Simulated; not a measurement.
## MoS2, response to strain

Base system: MoS$_{2}$ in the 3R-MoS2 type structure (space group R3m, No. 160; layered, stacked along the Cartesian z axis).

```xyz
3
Lattice="1.5876 0.9166 6.1949 -1.5876 0.9166 6.1949 0.0000 -1.8332 6.1949" Properties=species:S:1:pos:R:3 pbc="T T T"
Mo     0.0000     0.0000     0.0001
S      0.0000     0.0000    13.9441
S      0.0000     0.0000    10.8349
```

Cartesian axes are those of the cell as printed.

Strains are applied to the cell and any free atomic positions relax; under biaxial strain the out-of-plane vector relaxes too.

All numbers come from r2SCAN+rVV10, PAW, 500 eV (no spin-orbit coupling).

Notes on the quantities. energy relative to the base: free energy F.

```csv
variant,energy relative to the base,band gap,gap character,hole mass,volume per atom
base,0 meV/atom,1.02 eV,"indirect, T → k = (0.167, -1/2, -0.167) in the run's primitive reciprocal basis","0.85 mₑ along k, 0.69 mₑ across (at T)",18.03 Å³
"biaxial strain −4.13 %, plane normal [001], relaxed out of plane",+60 meV/atom,1.26 eV,"indirect, T → Γ–S₀ (53 % along)","0.66 mₑ along k, 1.4 mₑ across (at T)",16.99 Å³
"biaxial strain −3.33 %, plane normal [001], relaxed out of plane",+38 meV/atom,1.22 eV,"indirect, T → Γ–S₀ (56 % along)","0.68 mₑ along k, 1.2 mₑ across (at T)",17.19 Å³
"biaxial strain +4.24 %, plane normal [001], relaxed out of plane",+54 meV/atom,0.21 eV,"indirect, T → k = (1/3, -1/3, 0) in the run's primitive reciprocal basis","1.3 mₑ along k, 0.45 mₑ across (at T)",19.11 Å³
isotropic strain −2.53 %,(withheld),(withheld),"indirect, T → Γ–S₀ (56 % along)","0.80 mₑ along k, 0.72 mₑ across (at T)",16.70 Å³
isotropic strain −1.00 %,+4.0 meV/atom,0.99 eV,"indirect, T → Γ–S₀ (56 % along)","0.82 mₑ along k, 0.70 mₑ across (at T)",17.49 Å³
uniaxial strain ε_xx = −5.94 %,+54 meV/atom,1.08 eV,"indirect, A → Γ–C (56 % along)",–,16.96 Å³
uniaxial strain ε_xx = +0.25 %,+0.1 meV/atom,1.00 eV,"indirect, A → k = (0.167, -0.167, -1/2) in the run's primitive reciprocal basis","0.85 mₑ along k, 0.68 mₑ across (at A)",18.07 Å³
uniaxial strain ε_yy = +1.26 %,+2.0 meV/atom,0.90 eV,"indirect, A → C","0.69 mₑ along x, 0.62 mₑ along y, 0.88 mₑ along z (at A)",18.26 Å³
tensor shear ε_yz = +3.15 %,+4.3 meV/atom,0.99 eV,"indirect, A → C","0.74 mₑ along x, 0.63 mₑ along y, 0.85 mₑ along z (at A)",18.01 Å³
```

Task: What belongs in the blanks?

Result: 
- isotropic strain −2.53 %, energy relative to the base: +27 meV/atom
- isotropic strain −2.53 %, band gap: 0.91 eV

Effective masses come from finite differences of ±0.01 Å⁻¹. Along k means along the line from Γ to the band edge. Whether these cells are dynamically stable was not tested. A zero or small gap of MoS2 under biaxial strain +4.24 %, plane normal [001], relaxed out of plane can be the functional's error rather than a property of the material. Labels are those of the standard path for the cell's own space group.
